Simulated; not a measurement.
A bare Li wire along [100], 21 atoms a period, stretched and compressed along its axis from its relaxed period of 3.269 Å, atoms relaxed at each length.

All values below come from PBE (plane waves to 420 eV, PAW). Mesh 1×1×18. No spin polarisation. One-dimensional cell, images about 11 Å apart. An idealised model, cut from the bulk lattice. Only distortions within the start's symmetry and period were free. Buckling under compression is shut out by symmetry and the short period. Energies are free energies at a Fermi–Dirac width of 0.05 eV, from the unstrained cell.

| strain (%) | energy (meV a period) | axial force (nN) |
|---|---|---|
| -3.0 | +27 | -0.90 |
| -1.5 | +8 | -0.53 |
| 0.0 | 0 | +0.01 |
| +1.5 | +8 | +0.52 |
| +3.0 | +27 | +0.84 |
| +6.0 | +84 | +1.04 |

The slope of the force at zero strain is 35 nN.
